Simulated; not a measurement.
For SiO₂ (model structure, started from the tetragonal ZrO2 type, P4₂/nmc, No. 137, 6 atoms in the cell), PBE (PAW) gives:

| Item | Result |
|---|---|
| equilibrium lattice constant a | 2.837 Å |
| c axis length | 9.645 Å |
| cohesive energy | 6.14 eV/atom |

Question: What does r²SCAN (PAW) give for the same quantities?

Answer: 
- lattice constant a: 2.825 Å (falls by 0.4 %)
- lattice parameter c: 8.187 Å (shrinks by 15 %)
- cohesive energy: 6.22 eV/atom (rises by 0.08 eV/atom)

Changes are worked out from the printed values.

At both levels the cell has relaxed away from the ZrO2 type into separate sheets of four-coordinated Si, stacked along c. The sheets attract each other only weakly and no dispersion correction was used, so c depends strongly on the functional, while a, set by the bonds within the sheets, hardly changes.

Unless a cell is named, each level is at its own relaxed cell (PBE 12.93, r²SCAN 10.89 Å³/atom).

The program's density-functional and Hartree–Fock values are scalar-relativistic unless marked +SOC, with PAW data made under PBE.

A model structure was made by putting elements into a prototype or built by hand; it is no filed structure, need not be a known phase, and can be a saddle point held by its symmetry.
